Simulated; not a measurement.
# SnWO4 (P2₁3, No. 198, 24 atoms in the cell; start mp-17844; this is the known cubic β phase; the α phase has another space group): smallest direct gap on the k points sampled by level of theory

No measured value is used here.

```tsv
level (code)	value (eV)
LDA	3.65
PBEsol	3.66
PBEsol+SOC	3.46
r²SCAN	3.93
r²SCAN+SOC	3.75
```

Computed values are for a static lattice. Spin–orbit coupling is included only where a level's name says +SOC; with heavier elements it mostly lowers gaps and can invert bands.  Values are at the PBEsol cell. Cutoffs differ between the levels. The program's density-functional and Hartree–Fock values are scalar-relativistic unless marked +SOC, with PAW data made under PBE.

A start named mp-… is a Materials Project structure, which need not be a measured phase.

The program is an electronic-structure code.
